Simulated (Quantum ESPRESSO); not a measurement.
Quantum ESPRESSO run on Rb (Im-3m, 1 atom in the cell): self-consistent single point.

Method of the run: PBE, spin-orbit coupling, PSlibrary fully relativistic PAW (PBE) pseudopotentials (plane waves; Quantum ESPRESSO).

```yaml
crystal:
  lattice:
    - [2.78262, 2.78262, 2.78262]
    - [-2.78262, 2.78262, 2.78262]
    - [-2.78262, -2.78262, 2.78262]
  atoms:
    - { symbol: Rb, position: [0.00000, 0.00000, 0.00000] }
```

Reference input (self-consistent single point, DFT, PBE, plane waves, PSlibrary PAW (PBE) pseudopotentials): ecutwfc = 40 Ry; ecutrho = 280 Ry; occupations = smearing; smearing = gauss; degauss = 0.019992 Ry; potentials = {Rb: Rb.pbe-spn-kjpaw_psl.1.0.0.UPF}; K_POINTS = automatic 11 11 11 0 0 0; conv_thr = 1e-09 Ry. This run's input differs from it in these lines:

```diff
@@ -19,2 +19,4 @@
     degauss = 0.019992
+    noncolin = .true.
+    lspinorb = .true.
 /
@@ -24,3 +26,3 @@
 ATOMIC_SPECIES
-Rb    85.4678  Rb.pbe-spn-kjpaw_psl.1.0.0.UPF
+Rb    85.4678  Rb.rel-pbe-spn-kjpaw_psl.1.0.0.UPF
 ATOMIC_POSITIONS {angstrom}
```

The program printed (abridged):

```
     Self-consistent Calculation

     iteration #  1     ecut=    40.00 Ry     beta= 0.70

---- Real-time Memory Report at c_bands before calling an iterative solver
           506 MiB given to the printing process from OS
           142 MiB allocation reported by mallinfo(arena+hblkhd)
------------------

     Threshold (ethr) on eigenvalues was too large:
     Diagonalizing with lowered threshold

---- Real-time Memory Report at c_bands before calling an iterative solver
           599 MiB given to the printing process from OS
           153 MiB allocation reported by mallinfo(arena+hblkhd)
------------------
   [... lines left out ...]

---- Real-time Memory Report at c_bands before calling an iterative solver
           629 MiB given to the printing process from OS
           184 MiB allocation reported by mallinfo(arena+hblkhd)
------------------

     total energy              =    -240.18922584 Ry
     estimated scf accuracy    <       0.00000003 Ry

     iteration #  6     ecut=    40.00 Ry     beta= 0.70

---- Real-time Memory Report at c_bands before calling an iterative solver
           632 MiB given to the printing process from OS
           186 MiB allocation reported by mallinfo(arena+hblkhd)
------------------
     End of self-consistent calculation

     the Fermi energy is     2.2109 ev

!    total energy              =    -240.18922585 Ry
     estimated scf accuracy    <          3.0E-11 Ry
     smearing contrib. (-TS)   =      -0.00237733 Ry
     internal energy E=F+TS    =    -240.18684852 Ry

      -> PAW hartree energy AE =      28.53996714 Ry
      -> PAW hartree energy PS =     -28.42505439 Ry
      -> PAW xc energy AE      =    -200.85364437 Ry
      -> PAW xc energy PS      =      18.41573097 Ry
      -> total E_H with PAW    =      14.02077935 Ry
      -> total E_XC with PAW   =    -201.69273224 Ry

     convergence has been achieved in   6 iterations

     Forces acting on atoms (cartesian axes, Ry/au):

     atom    1 type  1   force =     0.00000000    0.00000000    0.00000000

     Total force =     0.000000     Total SCF correction =     0.000000

          total   stress  (Ry/bohr**3)                   (kbar)     P=        1.70
   0.00001159   0.00000000  -0.00000000            1.70        0.00       -0.00
   0.00000000   0.00001159   0.00000000            0.00        1.70        0.00
  -0.00000000   0.00000000   0.00001159           -0.00        0.00        1.70

   JOB DONE.
```

The run converged in 6 iterations. Against the reference run the pressure stays at 0.17 GPa. The full log also holds: “c_bands:  2 eigenvalues not converged”. The full log also holds: “c_bands:  1 eigenvalues not converged”.

The starting cell has typed, rounded lattice constants, without a prior relaxation at this level. Its lattice was rescaled by a random factor within 2.5 % of one.
